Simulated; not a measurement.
## NbP, alloy series

Start from NbP (space group I4_1md, No. 109).

```xyz
4
Lattice="-1.6735 1.6735 5.7134 1.6735 -1.6735 5.7134 1.6735 1.6735 -5.7134" Properties=species:S:1:pos:R:3 pbc="T T T"
Nb     0.0000     0.0000    11.4185
Nb     0.0000     1.6735     2.8484
P      0.0000     0.0000     4.7618
P      1.6735     0.0000     1.9051
```

The other end (x = 1) is NbSi (space group I4_1md, No. 109; a hypothetical phase, not in the database extracts checked): 17.23 Å³/atom, gap zero; this end may not be an ambient phase.

Si replaces a fraction x of P; each row is one arrangement (x, atoms in the cell, starting space group or random), fully relaxed.

Method: PBE, scalar-relativistic without spin-orbit coupling.

Notes on the quantities. mixing energy: to 0.01 eV only: unlike meshes or grids; against an end that may be hypothetical; deviation of the volume from the linear: Vegard-type) interpolation.

```csv
variant,density,mixing energy,shortest interatomic distance,deviation of the volume from the linear
base,6.43 g/cm³,–,2.542 Å,–
"x(Si) = 0.25, 8 atoms, Pmm2",6.28 g/cm³,0.00 eV/atom,…,…
"x(Si) = 0.75, 8 atoms, Cm (arrangement B)",5.99 g/cm³,-0.01 eV/atom,2.520 Å,-0.3 %
"x(Si) = 0.75, 8 atoms, Cm (arrangement A)",5.99 g/cm³,0.00 eV/atom,2.533 Å,-0.3 %
"x(Si) = 0.75, 8 atoms, C2",5.99 g/cm³,0.00 eV/atom,2.543 Å,-0.3 %
```

Some entries are withheld; estimate them.


- x(Si) = 0.25, 8 atoms, Pmm2, shortest interatomic distance: 2.522 Å
- x(Si) = 0.25, 8 atoms, Pmm2, deviation of the volume from the linear: -0.2 %

These are small ordered cells, not random alloys; other orderings at the same x differ. No phonon test of stability was made. The final runs are not spin-polarised. An odd electron count without spin: Nb4SiP3 and Nb4Si3P. NbSi and Nb4Si3P have a high density of states at the Fermi level and may be magnetic at this level. NbP is a semimetal, so its lack of a gap is a property of the material.
